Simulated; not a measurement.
Data:

End structure of the (111) surface of rutile RuO2 in its 1x1 cell (cut with top plane Ru, bottom plane 3 O + Ru), outermost plane spacing 0.87 Å in the ideal cut:

```xyz
30
Lattice="5.4945 0.0000 0.0000 1.7706 5.2014 0.0000 0.0000 0.0000 26.5000" Properties=species:S:1:pos:R:3 pbc="T T T"
O      4.2383     3.0344     8.2148
O      1.5082     3.3561     8.3759
O      3.6631     0.3463     8.3759
Ru     2.7311     1.9553     8.4574
O      1.1516     0.8245     8.7322
Ru     5.4748     3.9197     9.3063
O      2.5788     1.8463    10.3898
O      5.3343     2.3100    10.5874
O      3.9057     4.3053    10.5874
Ru     0.9468     0.6778    10.5676
O      6.6198     4.7394    10.7830
Ru     3.7627     2.6939    11.7045
O      0.8510     0.6092    12.5707
O      3.5929     1.0419    12.8169
O      2.1441     3.0655    12.8169
Ru     6.4915     4.6475    12.7910
O      4.8894     3.5006    13.0492
Ru     1.9708     1.4110    13.9303
O      6.3435     4.5416    14.7962
O      3.5887     4.9758    15.0437
O      5.8668     1.7939    15.0437
Ru     4.7190     3.3786    15.0157
O      3.1154     2.2304    15.2872
Ru     0.2555     0.1829    16.2053
O      4.5079     3.2274    16.9662
O      1.8694     3.7286    17.3795
O      4.1322     0.5682    17.3795
Ru     2.8850     2.0655    17.2684
O      1.3792     0.9874    17.4724
Ru     5.6421     4.0395    18.1487
```

Slab: 30 atoms, O20Ru10, 10.3 Å thick at the start (thin: gaps and levels are the slab's own); k 7x7x1, smearing 0.1 eV, dipole-corrected; single point; on the structure that PBE left under its start's symmetry; no spin, no spin-orbit, no U.

What is the computed surface energy (mean of two unlike faces) (r2SCAN, at the PBE geometry run with an electronic-structure code)?

2.08 J/m^2

Predict the work function of the top face from r2SCAN, at the PBE geometry.

4.09 eV
